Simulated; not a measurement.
Structures of equal composition on the (100) surface of rock-salt TiN: B on all N sites of the second plane; B on all N sites of the top plane. The slabs share one bottom face, and each structure is named by its start. These are constructed structures in small cells; real faces may alloy, dewet or reconstruct in larger ones, and not all known structures of the face are among them. Slabs of six atomic planes, Fermi-Dirac smearing of 0.1 eV. Bottom of the slabs: a bare face, its two planes held. Relaxed from the named starts with such symmetry as they have, on meshes of like density; energies extrapolated to zero smearing; no spin-orbit coupling, no U. Spin-polarised runs, if any, are marked in brackets, and their order is one that fits the cell; the others ran without spin.

Host crystal: rock-salt TiN, a metal or without a clear band gap (PBE).

Level of theory: PBE (plane waves to 420 eV, PAW).

Question: Order them by energy per 1x1 cell (lowest first) at the level PBE.

Answer: B on all N sites of the second plane (0.000 eV), B on all N sites of the top plane (0.516 eV)
